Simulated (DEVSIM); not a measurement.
Device: Ti/ZrO2/n-Si capacitor, at 300 K.

```csv
layer (left to right),material,thickness (nm),Nd (cm⁻³)
1,ZrO2,8.70,-
2,Si,4500,1.6e16
```

Metal gate on the left, work function 4.33 eV. Fixed charge at the semiconductor interface -2.8e10 cm⁻² (in units of +e); no interface traps.

This is a model device: material constants are rounded textbook-type values typed into the input, and sizes, dopings and lifetimes were drawn at random. Values at 300 K.

```csv
parameter,ZrO2,Si
gap (eV),5.7,1.124
affinity (eV),2.6,4.05
permittivity,25,11.7
Nc (cm⁻³),-,2.86e19
Nv (cm⁻³),-,3.1e19
```

Model (solved in DEVSIM): 1D Poisson equation in equilibrium, Boltzmann statistics, complete ionisation; no quantum confinement or tunnelling. Metal contacts follow the ideal Schottky-Mott rule: no Fermi-level pinning, no interface dipoles.

The ZrO2 thickness was swept, all else fixed.

| ZrO2 thickness (μm) | capacitance of the dielectric stack (μF/cm²) | minimum of the low-frequency capacitance (μF/cm²) | threshold voltage (band bending 2φF) (V) |
|---|---|---|---|
| 0.0035 | 6.32 | 0.0488 | -0.66 |
| 0.0048 | 4.61 | 0.0488 | -0.66 |
| 0.0061 | 3.63 | 0.0484 | -0.66 |
| 0.0074 | 2.99 | 0.0480 | -0.67 |
| 0.0087 | 2.54 | 0.0476 | -0.67 |
| 0.01 | 2.21 | 0.0473 | -0.67 |

From the first row to the last the capacitance of the dielectric stack goes from 6.32 to 2.21. From the first row to the last the minimum of the low-frequency capacitance goes from 0.0488 to 0.0473.
